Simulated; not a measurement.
The (31-43) surface of hcp Mg in its 1x1 cell, outermost plane spacing 0.12 Å in the ideal cut

The numbers are results of PBE (plane waves to 420 eV, PAW), not measurements.

Set-up: 30 atoms, 9.9 Å thick at the start (thin: gaps and levels are the slab's own); mesh 7x4x1; 0.1 eV smearing; dipole correction on; all atoms relaxed; symmetry of the start imposed; no spin, no spin-orbit, no U.

```
Quantity                                               Value
-----------------------------------  -----------------------
surface energy (mean of both faces)                0.71 J/m²
surface energy before relaxation                   0.73 J/m²
work function of the top face                        3.61 eV
energy released by relaxation                        0.11 eV
cost                                 roughly 13 core-minutes
```
